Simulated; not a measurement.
**One system, several functionals: Ge (diamond structure), {100} plane, cut in the gap of 1.44 Å, slip along 1/2<110>**

Plane waves (420 eV; r2SCAN 500 eV), PAW. Every level runs on PBE's geometry and lattice, references too; where a level's own lattice differs, its energies carry a bias. One fault in a tilted cell, atoms relaxed along the normal alone, height held. The relaxation kept the symmetry of its start, so a lower minimum of less symmetry isn't excluded. Γ-centred 7×7×2 mesh, Fermi-Dirac smearing of 0.05 eV. No spin-orbit coupling.

```json
[
 {"level": "LDA", "highest fault energy of the shifts 1/6, 1/3, 1/2 and 2/3 (J/m²)": "1.63", "pressure of the bulk reference at PBE's lattice (GPa)": "…", "cost of a single point against PBEsol's (rough)": "1"},
 {"level": "PBEsol", "highest fault energy of the shifts 1/6, 1/3, 1/2 and 2/3 (J/m²)": "…", "pressure of the bulk reference at PBE's lattice (GPa)": "-2.7", "cost of a single point against PBEsol's (rough)": "1"},
 {"level": "PBE", "highest fault energy of the shifts 1/6, 1/3, 1/2 and 2/3 (J/m²)": "1.55", "pressure of the bulk reference at PBE's lattice (GPa)": "0.0", "cost of a single point against PBEsol's (rough)": "like PBEsol"},
 {"level": "r2SCAN", "highest fault energy of the shifts 1/6, 1/3, 1/2 and 2/3 (J/m²)": "2.12", "pressure of the bulk reference at PBE's lattice (GPa)": "…", "cost of a single point against PBEsol's (rough)": "2"}
]
```

**Question.** Fill in the missing entries.

**Answer.** 
- LDA, pressure of the bulk reference at PBE's lattice (GPa): -4.4
- PBEsol, highest fault energy of the shifts 1/6, 1/3, 1/2 and 2/3 (J/m²): 1.55
- r2SCAN, pressure of the bulk reference at PBE's lattice (GPa): -2.8
